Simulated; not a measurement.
Starting geometry of a relaxation of a model of amorphous Ge28Se28O3, as a machine-learned potential (CHGNet) left it. It is a model cell: composition and starting density were chosen by hand, and all elements were melted together.

```yaml
crystal:
  lattice:
    - [11.31325, 0.00000, 0.00000]
    - [0.00000, 11.31325, 0.00000]
    - [0.00000, 0.00000, 11.31325]
  atoms:
    - { symbol: Ge, position: [0.63402, 0.04906, 0.08937] }
    - { symbol: Ge, position: [0.99793, 0.71047, 0.65730] }
    - { symbol: Ge, position: [0.91493, 0.38111, 0.47602] }
    - { symbol: Ge, position: [0.23481, 0.02877, 0.54610] }
    - { symbol: Ge, position: [0.19931, 0.49052, 0.75447] }
    - { symbol: Ge, position: [0.71731, 0.59190, 0.35939] }
    - { symbol: Ge, position: [0.88529, 0.72681, 0.37174] }
    - { symbol: Ge, position: [0.35417, 0.93005, 0.05843] }
    - { symbol: Ge, position: [0.91138, 0.95250, 0.10515] }
    - { symbol: Ge, position: [0.01700, 0.44867, 0.21327] }
    - { symbol: Ge, position: [0.15262, 0.16768, 0.88472] }
    - { symbol: Ge, position: [0.31418, 0.18829, 0.20994] }
    - { symbol: Ge, position: [0.59603, 0.78191, 0.53128] }
    - { symbol: Ge, position: [0.08493, 0.94541, 0.33609] }
    - { symbol: Ge, position: [0.92083, 0.47096, 0.81517] }
    - { symbol: Ge, position: [0.29521, 0.71752, 0.20305] }
    - { symbol: Ge, position: [0.72703, 0.27835, 0.17409] }
    - { symbol: Ge, position: [0.25387, 0.49718, 0.02957] }
    - { symbol: Ge, position: [0.35703, 0.18145, 0.73246] }
    - { symbol: Ge, position: [0.90605, 0.10167, 0.74880] }
    - { symbol: Ge, position: [0.44848, 0.23260, 0.47410] }
    - { symbol: Ge, position: [0.77067, 0.87821, 0.79070] }
    - { symbol: Ge, position: [0.74716, 0.69983, 0.01475] }
    - { symbol: Ge, position: [0.56479, 0.18655, 0.84920] }
    - { symbol: Ge, position: [0.77051, 0.08580, 0.42878] }
    - { symbol: Ge, position: [0.39247, 0.72459, 0.76835] }
    - { symbol: Ge, position: [0.36296, 0.58825, 0.53320] }
    - { symbol: Ge, position: [0.53840, 0.42378, 0.02713] }
    - { symbol: Se, position: [0.38696, 0.27083, 0.97453] }
    - { symbol: Se, position: [0.53461, 0.35737, 0.23347] }
    - { symbol: Se, position: [0.94308, 0.24209, 0.31024] }
    - { symbol: Se, position: [0.79590, 0.51276, 0.16733] }
    - { symbol: Se, position: [0.93589, 0.81738, 0.92451] }
    - { symbol: Se, position: [0.83796, 0.12745, 0.99409] }
    - { symbol: Se, position: [0.99807, 0.30264, 0.66286] }
    - { symbol: Se, position: [0.44420, 0.36506, 0.64940] }
    - { symbol: Se, position: [0.71768, 0.13771, 0.63971] }
    - { symbol: Se, position: [0.52506, 0.68300, 0.32922] }
    - { symbol: Se, position: [0.25828, 0.50042, 0.24727] }
    - { symbol: Se, position: [0.13495, 0.98947, 0.74819] }
    - { symbol: Se, position: [0.05540, 0.38053, 0.00296] }
    - { symbol: Se, position: [0.22385, 0.21868, 0.43851] }
    - { symbol: Se, position: [0.44419, 0.02833, 0.59024] }
    - { symbol: Se, position: [0.15830, 0.05802, 0.08613] }
    - { symbol: Se, position: [0.02979, 0.76076, 0.21603] }
    - { symbol: Se, position: [0.02484, 0.56856, 0.46919] }
    - { symbol: Se, position: [0.91746, 0.92489, 0.49491] }
    - { symbol: Se, position: [0.71291, 0.42604, 0.49507] }
    - { symbol: Se, position: [0.52675, 0.63071, 0.97816] }
    - { symbol: Se, position: [0.23730, 0.84121, 0.44869] }
    - { symbol: Se, position: [0.71901, 0.86371, 0.17779] }
    - { symbol: Se, position: [0.54949, 0.95576, 0.90594] }
    - { symbol: Se, position: [0.22583, 0.71225, 0.98831] }
    - { symbol: Se, position: [0.68747, 0.37091, 0.88350] }
    - { symbol: Se, position: [0.44958, 0.01550, 0.24128] }
    - { symbol: Se, position: [0.76822, 0.68376, 0.68877] }
    - { symbol: O, position: [0.47343, 0.69735, 0.61542] }
    - { symbol: O, position: [0.27573, 0.62322, 0.68334] }
    - { symbol: O, position: [0.04854, 0.57555, 0.76332] }
```

These are PBE-D3(BJ), scalar-relativistic without spin-orbit coupling (plane waves to 420 eV, PAW) values and carry that method's errors. Sampling: one k-point at (1/4, 1/4, 1/4); Fermi-Dirac width 0.05 eV; no spin polarisation. The cell may change its volume and shape.

Cut-offs for bonds: Ge-Ge 2.81 Å, Ge-Se 2.81 Å, Ge-O 2.23 Å, Se-Se 2.81 Å, Se-O 2.23 Å, O-O 1.58 Å. Two cations that share two anions don't count as bonded, nor two that share one unless they lie closer than Ge-Ge 2.57 Å, Ge-Se 2.57 Å, Se-Se 2.57 Å.

Task: What does the relaxation do?

Result: The energy falls by 113 meV/atom in 29 steps, and the largest force component goes from 1.12 to 0.029 eV/Å. The calculation finished and met its thresholds. The volume changes by +3.3 %, to 1495.5 Å³ (the energy change holds a step of up to some meV/atom where a fresh plane-wave basis is taken at the new cell). Stress components of up to 0.1 GPa stay. Mean coordination at one set of cut-offs (Ge-Ge bonds count too): Ge 2.89 to 3.21, Se 2.43 to 2.57, O 3.00 to 2.67. A later run seeded with moments lost them.

Task: Which 12 atoms move most, and how (Å, apart from the cell's own change and a common shift)?

Result: 
| atom | dx | dy | dz |
|---|---|---|---|
| Ge25 | 0.67 | 1.34 | -1.04 |
| Se33 | -1.06 | -1.24 | 0.44 |
| Ge23 | -0.90 | 0.03 | 1.07 |
| Ge7 | -0.55 | 0.19 | 1.27 |
| Se47 | -0.09 | 1.17 | -0.54 |
| Se31 | 0.97 | 0.75 | 0.13 |
| Se34 | 0.74 | -0.23 | -0.93 |
| Ge16 | -0.84 | 0.39 | -0.70 |
| Se53 | -0.99 | 0.26 | -0.37 |
| Ge26 | -0.84 | 0.40 | 0.44 |
| Ge17 | -0.01 | -0.42 | -0.84 |
| Se39 | 0.03 | 0.32 | -0.77 |
